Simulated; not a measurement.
SiH4 on the (110) surface of silicon (H on every dangling bond; a constructed slab, bottom: 2 Si), one in a cell of 42 Å², energies for each. Energies are against SiH4(g), without zero-point or thermal terms; each row is named by its start (#2, #3: further inequivalent places of a kind).

Computed with PBE with D3(BJ) dispersion (plane waves to 420 eV, PAW).

Model: 37-atom slab, 12.1 Å thick at the start with caps and adatoms under the adsorbate (thin: gaps and levels are the slab's own), 3x4x1 mesh, Fermi-Dirac 0.01 eV, dipole correction, 16 atoms held, the rest relaxed; each run with such symmetry as its start has; no spin, no spin-orbit, no U.

A negative adsorption energy means that the adsorbate is more stable on the surface than in its reference. Heights count from the host atoms within 0.3 Å of the top one.

| starting site | E_ads (eV) | height (Å) | nearest host atom (Å) | bonded to | change of the vacuum step (eV) | lateral drift (Å) |
|---|---|---|---|---|---|---|
| top H | -0.19 | 2.70 | H 2.75 | none within bonding distance | 0.07 | 0.2 |
| hollow H-H-H | -0.19 | 2.64 | H 3.28 | none within bonding distance | -0.02 | 0.0 |
| hollow H-H-H #2 | -0.18 | 2.83 | H 3.48 | none within bonding distance | -0.01 | 0.1 |
